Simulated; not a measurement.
Tunnelling through a barrier is set by its complex band structure: the current falls as exp(−2κd) with the smallest κ.

Here is the system:

```
LiTaO3
1.0
    5.13396     0.00000     0.00000
    2.56698     4.83802     0.00000
    2.56698    -1.36200     4.23239
Li Ta O
2 2 6
Cartesian
  5.13396   3.72493   1.19870
  5.13396   0.62492   3.31489
  5.13396   3.46888   4.23009
  2.56698   1.73087   2.11390
  6.05227   2.57658   2.60000
  3.21494   3.10755   0.95004
  8.70165   2.23279   3.66834
  1.64867   0.83857   0.48380
  7.05298   0.00753   3.06624
  4.13325   0.49478   1.55214
```

The cell is taken as given; by r2SCAN it stands under a pressure of -0.8 GPa.

Transport runs along the normal of the first two printed cell vectors, the (101) plane of the conventional cell.

No gap correction and no spin-orbit coupling; mid-gap is the computed energy nearest the middle.

Problem. Give the band gap and the smallest decay constant κ at mid-gap that r2SCAN yields.

Solution. Gap 4.34 eV on a 8×8×8 mesh; κ = 0.419 1/Å, at the zone centre.
